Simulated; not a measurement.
## hcp Os: the defect H interstitial

Computed with PBE, PAW (plane waves to 420 eV). Set-up: 48-site cell; 4×4×4 shifted k-points; start: void with 6Os nearest; finite-size errors of tenths of an eV; the relaxation kept the symmetry of the starting site; relaxed from one start, so a lower configuration may exist; flagged in the runs: a host that isn't quite at rest in this cell.

Neighbours after relaxation, in Å: of the H atom: Os 1.97, Os 1.97, Os 1.97, Os 1.97, Os 1.97, Os 1.97.

Formation energies E_f are those of the neutral cell. Chemical conditions: host crystal and elements as references (Δμ(H) = 0.00 eV; H taken from its element, since no compound that bounds it was computed at this level; only phases computed here count, gases as isolated molecules at 0 K). Reference phases: H: H2 molecule in a box.

The name describes the start; the neighbours show where the atoms ended.

```
charge         moment (μB)  largest move off a lattice site (Å)  E_f, host crystal and elements as references (eV)
------  ------------------  -----------------------------------  -------------------------------------------------
0       not spin-polarised                                 0.04                                               0.85
```

Flagged in the runs: a host that isn't quite at rest in this cell.
